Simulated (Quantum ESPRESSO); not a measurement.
Input and output of a self-consistent single point for NiAl (Pm-3m, 2 atoms in the cell) (Quantum ESPRESSO)

Computed with LDA (PZ), GBRV 1.5 ultrasoft (LDA) pseudopotentials (plane waves; Quantum ESPRESSO 7.5).

Input as run:

```fortran
&control
  calculation = 'scf',
  prefix = 'run',
  outdir = './tmp/',
  pseudo_dir = './',
  verbosity = 'high',
  tprnfor = .true.,
  tstress = .true.,
/
&system
  ibrav = 0,
  nat = 2,
  ntyp = 2,
  ecutwfc = 50,
  ecutrho = 400,
  occupations = 'smearing',
  smearing = 'fd',
  degauss = 0.0073499,
/
&electrons
  conv_thr = 1e-10,
/
ATOMIC_SPECIES
Al    26.9815  al_lda_v1.uspp.F.UPF
Ni    58.6934  ni_lda_v1.4.uspp.F.UPF
ATOMIC_POSITIONS crystal
Al    0.50000000    0.50000000    0.50000000
Ni    0.00000000    0.00000000    0.00000000
K_POINTS automatic
11 11 11  0 0 0
CELL_PARAMETERS angstrom
   2.88133000     0.00000000     0.00000000
   0.00000000     2.88133000     0.00000000
   0.00000000     0.00000000     2.88133000
```

The program printed (abridged):

```
     Message from routine setup:
     using ibrav=0 with symmetry is DISCOURAGED, use correct ibrav instead
     G-vector sticks info
     --------------------
     sticks:   dense  smooth     PW     G-vecs:    dense   smooth      PW
     Sum         949     481    145                21879     7809    1357

     bravais-lattice index     =            0
     lattice parameter (alat)  =       5.4449  a.u.
     unit-cell volume          =     161.4268 (a.u.)^3
     number of atoms/cell      =            2
     number of atomic types    =            2
     number of electrons       =        21.00
     number of Kohn-Sham states=           15
     kinetic-energy cutoff     =      50.0000  Ry
     charge density cutoff     =     400.0000  Ry
     scf convergence threshold =      1.0E-10
     mixing beta               =       0.7000
     number of iterations used =            8  plain     mixing
     Exchange-correlation=  SLA  PZ   NOGX NOGC
                           (   1   1   0   0   0   0   0)

     crystal axes: (cart. coord. in units of alat)
               a(1) = (   1.000000   0.000000   0.000000 )
               a(2) = (   0.000000   1.000000   0.000000 )
               a(3) = (   0.000000   0.000000   1.000000 )

     reciprocal axes: (cart. coord. in units 2 pi/alat)
               b(1) = (  1.000000  0.000000  0.000000 )
               b(2) = (  0.000000  1.000000  0.000000 )
               b(3) = (  0.000000  0.000000  1.000000 )

     ./al_lda_v1.uspp.F.UPF
     Pseudo is Ultrasoft + core correction, Zval =  3.0
     Using radial grid of  893 points,  3 beta functions with:
     Q(r) pseudized with  8 coefficients,  rinner =    0.900   0.900   0.900
                                                       0.900   0.900

     ./ni_lda_v1.4.uspp.F.UPF
     Pseudo is Ultrasoft + core correction, Zval = 18.0
     Using radial grid of  865 points,  6 beta functions with:
     Q(r) pseudized with 10 coefficients,  rinner =    0.980   0.980   0.980
                                                       0.980   0.980

     atomic species   valence    mass     pseudopotential
     Al                3.00    26.98150     Al( 1.00)
     Ni               18.00    58.69340     Ni( 1.00)

     48 Sym. Ops., with inversion, found

   Cartesian axes

     site n.     atom                  positions (alat units)
         1        Al     tau(   1) = (   0.5000000   0.5000000   0.5000000  )
         2        Ni     tau(   2) = (   0.0000000   0.0000000   0.0000000  )

   Crystallographic axes

     site n.     atom                  positions (cryst. coord.)
         1        Al     tau(   1) = (  0.5000000  0.5000000  0.5000000  )
         2        Ni     tau(   2) = (  0.0000000  0.0000000  0.0000000  )

     number of k points=    56  Fermi-Dirac smearing, width (Ry)=  0.0073
                       cart. coord. in units 2pi/alat
        k(    1) = (   0.0000000   0.0000000   0.0000000), wk =   0.0015026
        k(    2) = (   0.0000000   0.0000000   0.0909091), wk =   0.0090158
        k(    3) = (   0.0000000   0.0000000   0.1818182), wk =   0.0090158
   [... 53 lines left out ...]

     Dense  grid:    21879 G-vectors     FFT dimensions: (  36,  36,  36)

     Smooth grid:     7809 G-vectors     FFT dimensions: (  25,  25,  25)

     Initial potential from superposition of free atoms

     starting charge      18.9978, renormalised to      21.0000

     Self-consistent Calculation

     iteration #  1     ecut=    50.00 Ry     beta= 0.70
     Davidson diagonalization with overlap

---- Real-time Memory Report at c_bands before calling an iterative solver
           111 MiB given to the printing process from OS
            33 MiB allocation reported by mallinfo(arena+hblkhd)
------------------
     ethr =  1.00E-02,  avg # of iterations =  5.8

     total energy              =    -314.09694457 Ry
     estimated scf accuracy    <      54.31198307 Ry

     iteration #  2     ecut=    50.00 Ry     beta= 0.70
     Davidson diagonalization with overlap

---- Real-time Memory Report at c_bands before calling an iterative solver
           142 MiB given to the printing process from OS
            54 MiB allocation reported by mallinfo(arena+hblkhd)
------------------
     ethr =  1.00E-02,  avg # of iterations =  3.5

     total energy              =    -349.72144968 Ry
     estimated scf accuracy    <      77.13990304 Ry

     iteration #  3     ecut=    50.00 Ry     beta= 0.70
     Davidson diagonalization with overlap

---- Real-time Memory Report at c_bands before calling an iterative solver
           142 MiB given to the printing process from OS
            55 MiB allocation reported by mallinfo(arena+hblkhd)
------------------
     ethr =  1.00E-02,  avg # of iterations =  2.6

     total energy              =    -350.47866583 Ry
     estimated scf accuracy    <      14.08045430 Ry

   [... 24 blocks of this kind left out ...]

     iteration # 28     ecut=    50.00 Ry     beta= 0.70
     Davidson diagonalization with overlap

---- Real-time Memory Report at c_bands before calling an iterative solver
           143 MiB given to the printing process from OS
            56 MiB allocation reported by mallinfo(arena+hblkhd)
------------------
     ethr =  2.50E-12,  avg # of iterations =  2.0

     total energy              =    -349.94392818 Ry
     estimated scf accuracy    <          4.4E-10 Ry

     iteration # 29     ecut=    50.00 Ry     beta= 0.70
     Davidson diagonalization with overlap

---- Real-time Memory Report at c_bands before calling an iterative solver
           143 MiB given to the printing process from OS
            56 MiB allocation reported by mallinfo(arena+hblkhd)
------------------
     ethr =  2.10E-12,  avg # of iterations =  1.0

     End of self-consistent calculation

          k = 0.0000 0.0000 0.0000 (   949 PWs)   bands (ev):

   -89.0401 -49.8771 -49.8771 -49.8771   2.3163  10.2374  10.2374  11.9251
    11.9251  11.9251  18.8887  18.8887  18.8887  21.7145  21.7145

     occupation numbers
     1.0000   1.0000   1.0000   1.0000   1.0000   1.0000   1.0000   1.0000
     1.0000   1.0000   0.0000   0.0000   0.0000   0.0000   0.0000

          k = 0.0000 0.0000 0.0909 (   965 PWs)   bands (ev):

   -89.0400 -49.8790 -49.8770 -49.8770   2.4688  10.2250  10.2719  11.8585
    11.8585  11.9320  17.5323  19.0897  19.0897  21.7225  22.8847

     occupation numbers
     1.0000   1.0000   1.0000   1.0000   1.0000   1.0000   1.0000   1.0000
     1.0000   1.0000   0.0000   0.0000   0.0000   0.0000   0.0000

   [... 54 blocks of this kind left out ...]

     the Fermi energy is    13.4806 ev

!    total energy              =    -349.94392818 Ry
     estimated scf accuracy    <          6.9E-12 Ry
     smearing contrib. (-TS)   =      -0.00220214 Ry
     internal energy E=F+TS    =    -349.94172603 Ry

     The total energy is F=E-TS. E is the sum of the following terms:
     one-electron contribution =    -263.62464948 Ry
     hartree contribution      =     142.56930027 Ry
     xc contribution           =     -39.45691251 Ry
     ewald contribution        =    -189.42946432 Ry

     convergence has been achieved in  29 iterations

     Forces acting on atoms (cartesian axes, Ry/au):

     atom    1 type  1   force =     0.00000000    0.00000000    0.00000000
     atom    2 type  2   force =     0.00000000    0.00000000    0.00000000

     Total force =     0.000000     Total SCF correction =     0.000000

          total   stress  (Ry/bohr**3)                   (kbar)     P=      -81.50
  -0.00055404   0.00000000   0.00000000          -81.50        0.00        0.00
   0.00000000  -0.00055404   0.00000000            0.00      -81.50        0.00
   0.00000000   0.00000000  -0.00055404            0.00        0.00      -81.50

   JOB DONE.
```

The run converged in 29 iterations.

The starting cell has typed, rounded lattice constants, without a prior relaxation at this level. Its lattice was rescaled by up to half a per cent. Spin polarisation is off. With a pressure of about -8 GPa the cell is away from its equilibrium volume at this level.

Cost on one core of a shared machine: roughly 40 s.
